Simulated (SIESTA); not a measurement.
# Variants of one calculation on GaNi2Ge3 (C222_1, 12 atoms in the cell)

```yaml
crystal:
  lattice:
    - [2.87069, -5.43584, 0.00000]
    - [2.87069, 5.43584, 0.00000]
    - [0.00000, 0.00000, 5.73696]
  atoms:
    - { symbol: Ga, position: [0.75028, 0.75028, 0.50000] }
    - { symbol: Ga, position: [0.24972, 0.24972, 0.00000] }
    - { symbol: Ni, position: [0.36570, 0.63430, 0.75000] }
    - { symbol: Ni, position: [0.63430, 0.36570, 0.25000] }
    - { symbol: Ni, position: [0.86585, 0.13415, 0.25000] }
    - { symbol: Ni, position: [0.13415, 0.86585, 0.75000] }
    - { symbol: Ge, position: [0.24981, 0.24981, 0.50000] }
    - { symbol: Ge, position: [0.75019, 0.75019, 0.00000] }
    - { symbol: Ge, position: [0.40704, 0.90612, 0.40679] }
    - { symbol: Ge, position: [0.59296, 0.09388, 0.90679] }
    - { symbol: Ge, position: [0.90612, 0.40704, 0.59321] }
    - { symbol: Ge, position: [0.09388, 0.59296, 0.09321] }
```

Base run A: GGA PBEsol, numerical atomic orbitals DZP, PseudoDojo PBEsol standard norm-conserving potentials (rewritten from UPF to PSML) (SIESTA 5.4.2), self-consistent single point.

Its settings: XC.functional = GGA; XC.authors = PBEsol; potentials = PseudoDojo PBEsol standard; PAO.BasisSize = DZP; PAO.EnergyShift = 0.005 Ry; MeshCutoff = 300 Ry; kgrid.MonkhorstPack = 3 3 3; OccupationFunction = FD; ElectronicTemperature = 0.05 eV; MaxSCFIterations = 150; SCF.Mixer.Method = Broyden; SCF.Mixer.Weight = 0.1; SCF.Mixer.History = 6; SCF.DM.Tolerance = 1.0E-05.

The starting cell comes from a database of computed structures (which also holds hypothetical and non-ambient phases and stackings), without a prior relaxation at this level. Its lattice was rescaled by a random factor within 2.5 % of one. Spin polarisation is off. Values carry the incompleteness of an atom-centred basis. Without a gap this mesh is coarse (it stands for a supercell whose shortest vector is 17 Å).

ΔF is the free energy per atom less that of run A. Run D has a dash because ΔF is given only between runs with the same basis; its energy zero is that of run A, and its larger basis lowers the total energy. Absolute energies have different zeros for different potentials, functionals, Hubbard and dispersion terms and are not compared across them.

Runs:
- B: kgrid.MonkhorstPack: 3 3 3 → 3 3 2 shifted by 0.5 0.5 0.5
- C: MeshCutoff: 300 Ry → 240 Ry
- D: PAO.BasisSize: DZP → TZP
- E: SCF.DM.Tolerance: 1.0E-05 → 1.0E-07

| run | ΔF (meV/atom) | pressure (GPa) | largest force (eV/Å) | k-points | basis size |
|---|---|---|---|---|---|
| A | 0.00 | -2.16 | 0.123 | 14 | 220 |
| B | -13.6 | -2.54 | 0.156 | 9 | 220 |
| C | -5.3 | -2.07 | 0.124 | 14 | 220 |
| D | – | -2.64 | 0.121 | 14 | 276 |
| E | 0.00 | -2.16 | 0.123 | 14 | 220 |

Run C against A: The free energy drops by 5.3 meV/atom, the pressure hardly changes (-2.16 to -2.07 GPa) and the largest force moves little (0.123 to 0.124 eV/Å).

Run B against A: The free energy drops by 13.6 meV/atom, the pressure goes from -2.16 to -2.54 GPa and the largest force goes from 0.123 to 0.156 eV/Å.
